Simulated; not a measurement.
Starting structure for B on the (100) surface of germanium (p(2x2) alternately buckled dimers; a constructed slab, bottom: dihydride, held), one in a cell of 66 Å², started at the site 'bridge Ge-Ge (span 4.1 Å)'.

```xyz
41
Lattice="8.1459 0.0000 0.0000 0.0000 8.1459 0.0000 0.0000 0.0000 30.5000" Properties=species:S:1:pos:R:3 pbc="T T T"
Ge     2.0365     0.0000    10.6178
Ge     6.1094     0.0000    10.6178
Ge     2.0365     4.0729    10.6178
Ge     6.1094     4.0729    10.6178
Ge     2.0365     2.0365    12.0578
Ge     6.1094     2.0365    12.0578
Ge     2.0365     6.1094    12.0578
Ge     6.1094     6.1094    12.0578
Ge    -0.0164     2.0385    13.4840
Ge     4.0894     2.0344    13.4840
Ge    -0.0164     6.1074    13.4840
Ge     4.0894     6.1115    13.4840
Ge    -0.0696     0.0000    14.9154
Ge     4.0857     0.0000    14.9220
Ge    -0.0127     4.0729    14.9220
Ge     4.1425     4.0729    14.9154
Ge     1.9986     0.0000    16.2559
Ge     6.0767     0.0000    16.4488
Ge     2.0744     4.0729    16.2559
Ge     6.1421     4.0729    16.4488
Ge     2.0365     2.0365    17.6672
Ge     6.1094     2.0365    17.9256
Ge     2.0365     6.1094    17.6672
Ge     6.1094     6.1094    17.9256
Ge     0.0882     1.9041    19.2789
Ge     3.9847     2.1688    19.2789
Ge     0.0882     6.2417    19.2789
Ge     3.9847     5.9771    19.2789
Ge     0.6398     0.0000    20.9146
Ge     3.0562     0.0000    20.0425
Ge     1.0167     4.0729    20.0425
Ge     3.4331     4.0729    20.9146
H      3.2426     0.0000     9.6127
H      0.8304     0.0000     9.6127
H      7.3155     0.0000     9.6127
H      4.9033     0.0000     9.6127
H      3.2426     4.0729     9.6127
H      0.8304     4.0729     9.6127
H      7.3155     4.0729     9.6127
H      4.9033     4.0729     9.6127
B      0.8283     2.0365    21.6946
```

All values below come from PBE (plane waves to 420 eV, PAW).

Slab: 41 atoms, 11.3 Å thick at the start with caps and adatoms under the adsorbate (thin: gaps and levels are the slab's own); k 3x3x1, smearing 0.01 eV, dipole-corrected; 24 atoms held, the rest relaxed; no symmetry held; spin-polarised, no spin-orbit, no U, no dispersion correction. Held atoms (counted from 1): 1, 2, 3, 4, 5, 6, 7, 8, 9, 10, 11, 12, 13, 14, 15, 16, 33, 34, 35, 36, 37, 38, 39, 40.

Which atoms move most when this structure relaxes, how far, and what energy is gained?

the energy falls by 1.29 eV. The run ends with a moment of 0.0 μB a cell, a value that depends on the mesh. At the end it is bonded to 3 Ge. In PBE it is, or lies within 0.03 eV of, the lowest of the starts that converged. Moves over a fifth of the largest (Å, atoms counted from 1):

| atom | Δx | Δy | Δz |
|---|---|---|---|
| Ge31 | -0.11 | -0.13 | 0.67 |
| B41 | -0.34 | 0.01 | -0.58 |
| Ge25 | 0.11 | 0.16 | -0.30 |
| Ge27 | -0.10 | -0.19 | 0.17 |
| Ge29 | 0.13 | 0.09 | -0.20 |
| Ge21 | 0.15 | -0.01 | -0.10 |
| Ge23 | -0.11 | 0.01 | 0.13 |
| Ge30 | 0.15 | 0.05 | 0.02 |

Path of the relaxation:

```json
[
 {"step": "1", "E − E_final (eV)": "1.286", "largest force component (eV/Å)": "0.915"},
 {"step": "2", "E − E_final (eV)": "0.773", "largest force component (eV/Å)": "1.029"},
 {"step": "4", "E − E_final (eV)": "0.125", "largest force component (eV/Å)": "1.031"},
 {"step": "5", "E − E_final (eV)": "0.024", "largest force component (eV/Å)": "0.440"},
 {"step": "6", "E − E_final (eV)": "0.004", "largest force component (eV/Å)": "0.086"},
 {"step": "7", "E − E_final (eV)": "0.002", "largest force component (eV/Å)": "0.084"},
 {"step": "9", "E − E_final (eV)": "0.000", "largest force component (eV/Å)": "0.032"},
 {"step": "10", "E − E_final (eV)": "0.000", "largest force component (eV/Å)": "0.017"}
]
```
